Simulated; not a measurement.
The reference is BN in the h-BN type structure (space group P6_3/mmc, No. 194; a = 2.501 Å, c = 6.526 Å; layered, stacked along the Cartesian z axis). Axes: x lies along a and z along c of the hexagonal cell.

All numbers come from r2SCAN+rVV10, no spin-orbit coupling.

Base values:

Band gap: 4.74 eV
Smallest direct gap: 5.18 eV
Shortest interatomic distance: 1.444 Å

It is then changed as follows: a pure shear with ε_yz = ε_zy = 0.0184; the atoms relax in the strained cell.

Q: What does the calculation give for the band gap after the change?

A: The band gap shrinks by 0.02 eV (4.74 eV → 4.72 eV).

Q: What does the calculation give for the stress after the change?

A: The stress (xx, yy, zz, yz, xz, xy; compression positive) amounts to (-0.04, -0.17, 0.05, -0.22, 0.00, 0.00) GPa.

Q: What happens to the smallest direct gap?

A: The smallest direct gap decreases by 0.09 eV, from 5.18 eV to 5.09 eV.

Q: Estimate the effect on the energy relative to the base.

A: The energy is nearly the same.

Q: Predict the new shortest interatomic distance.

A: The shortest interatomic distance remains 1.444 Å.

Stability against distortions was not tested.
